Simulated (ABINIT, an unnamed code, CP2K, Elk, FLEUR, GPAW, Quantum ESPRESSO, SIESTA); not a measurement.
## One structure in several programs: KI (Fm-3m, 2 atoms in the cell)

Self-consistent single point.

```
CELL_PARAMETERS angstrom
      0.00000     3.55660     3.55660
      3.55660     0.00000     3.55660
      3.55660     3.55660     0.00000
ATOMIC_POSITIONS crystal
  K  0.00000 0.00000 0.00000
  I  0.50000 0.50000 0.50000
```

Shared settings, as the unnamed code writes them: kpoints.mp_grid.grid = 7 7 7; scf.occupations.method = fermi_dirac; scf.occupations.width = 0.05 eV. Potentials and cutoffs stand in the table.

| code | model | pressure (GPa) | gap on the mesh (eV) | cutoff |
|---|---|---|---|---|
| CP2K | PBEsol, GPW, DZVP-MOLOPT-SR-GTH basis, GTH-PBE potentials (GTH_POTENTIALS) | -0.35 | 3.688 | grid 500 Ry |
| GPAW | PBEsol, GPAW PAW datasets PBEsol (made by gpaw-setup) | -0.52 | 3.786 | 550 eV |
| SIESTA | GGA PBEsol, numerical atomic orbitals DZP, PseudoDojo PBEsol standard norm-conserving potentials (rewritten from UPF to PSML) | -0.50 | 3.788 | grid 300 Ry |
| ABINIT | PBEsol, PAW (JTH v2.0 PBE PAW, files made for PBE) | -0.46 | 3.773 | 21 Ha |
| Quantum ESPRESSO | PBEsol, SSSP 1.1.2 efficiency (PBE) pseudopotentials | -0.57 | 3.773 | 50 Ry |
| Elk | PBEsol, all-electron FP-LAPW, Elk's shipped species files, default APW+lo basis | – | 3.792 | default |
| unnamed code | PBEsol, PAW files made with PBE | -0.50 | 3.777 | default |
| FLEUR | PBEsol, all-electron FLAPW (FLEUR), scalar-relativistic valence | – | 3.806 | Kmax 3.8 1/bohr |

A dash marks a value that a program does not give, or that is left out as unsure.

Gaps are read on the mesh.

On the unnamed code's run: spin-orbit coupling is off.

The spread over the programs that give each value: pressure within 0.22 GPa; gap on the mesh within 0.118 eV.

CP2K and SIESTA use small atom-centred bases, whose incompleteness enters pressures, forces and empty levels differently from a plane-wave cutoff. Elk and FLEUR treat all electrons, but the usual bases taken here (sphere radii, linearisation, local orbitals, empty states) were not tested for convergence, so the values are no reference for the others. The unnamed code's pressure is given at a fixed set of plane waves, as the other plane-wave codes print theirs.

The starting cell comes from a database of computed structures (which also holds hypothetical and non-ambient phases and stackings), without a prior relaxation at this level. Its lattice was rescaled by a random factor within 2.5 % of one.

Keys are those of the unnamed code.
